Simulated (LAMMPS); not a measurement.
Molecular dynamics of Al (fcc), solid and liquid side by side in a cell of 960 atoms at 5 GPa.

Level of theory: classical MD, pair style meam, file MoCoNiVFeAlCr_2nn.meam (LAMMPS).

The melting point comes out as 1200 ± 24 K and the enthalpy of fusion is 0.13 eV/atom. The entropy of fusion is 1.3 kB/atom and the volume change on melting is 4.6 %. The volume of the solid at the melting point comes out as 16.67 Å³/atom. The volume of the liquid there is 17.44 Å³/atom and the clausius-Clapeyron slope is 44 K/GPa. The limit of superheating of the perfect crystal comes out as 1500 K and the cost is around 100 core-minutes (rough).

Potential: file MoCoNiVFeAlCr_2nn.meam of the LAMMPS distribution; its header cites Wang, J., Kwon, H., Kim, H.S. et al. A neural network model for high entropy alloy design. npj Comput Mater 9, 60 (2023).

Caution: the error of the potential's melting point is set to 2 % at least, a picked allowance for cell size and run length.
